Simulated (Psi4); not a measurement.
Psi4 1.11, HF/def2-svp: Al2(mu-Me)2(F)4 ([CH3][Al]([F])[F].[CH3][Al]([F])[F]), 14 atoms. The geometry is a generated start, not checked to be a minimum at this level.

```yaml
task: energy
method: scf
basis: def2-svp
memory: 3 GB
maxiter: 100
keys_of_the_molecule_block: symmetry c1
scf_type: df (default)
e_convergence: 1e-06 (default)
d_convergence: 1e-06 (default)
basis_functions: 150
```

```xyz
14

Al     1.2458    -0.0034     0.0529
Al    -1.2443     0.0047     0.0463
C     -0.0172     1.7622    -0.0526
H      0.9807     2.1662     0.2084
H     -0.6967     2.2911     0.6354
H     -0.2248     2.1377    -1.0627
F      2.0390     0.0306     1.4943
F      2.1158     0.0423    -1.3419
C      0.0186    -1.7640    -0.0198
H     -0.9967    -2.1546     0.1994
H      0.6578    -2.2808     0.7130
H      0.2697    -2.1664    -1.0087
F     -2.0391    -0.0132     1.4870
F     -2.1088    -0.0524    -1.3511
```

With the defaults (damping_percentage = 0, guess = auto, which took SAD, diis_max_vecs = 10, soscf = false, soscf_start_convergence = 0.01, scf_initial_accelerator = adiis) it converges in 7 SCF iterations. One run each on 2 threads, with these changes:
- soscf = true, soscf_start_convergence = 0.001
- soscf = true
- guess = modhuckel
- scf_initial_accelerator = none
- diis_max_vecs = 20
- damping_percentage = 60
- guess = sadno
- guess = gwh
- diis_max_vecs = 6

Problem. Name the settings that don't reach the solution of the defaults.

Solution. No convergence: damping_percentage = 60 (the run ends without SCF convergence in 100 iterations). The rest reach the solution of the defaults.

| setting | SCF iterations | JK calls | end |
|---|---|---|---|
| soscf = true | 5 | 16 | same solution |
| soscf = true, soscf_start_convergence = 0.001 | 6 | 17 | same solution |
| the defaults | 7 | 8 | same solution |
| diis_max_vecs = 20 | 7 | 8 | same solution |
| diis_max_vecs = 6 | 7 | 8 | same solution |
| scf_initial_accelerator = none | 7 | 8 | same solution |
| guess = sadno | 8 | 8 | same solution |
| guess = modhuckel | 8 | 29 | same solution |
| guess = gwh | 9 | 9 | same solution |
| damping_percentage = 60 | 100 | 101 | no convergence |

An SOSCF iteration holds several JK calls; a Hückel guess adds calls on atoms.
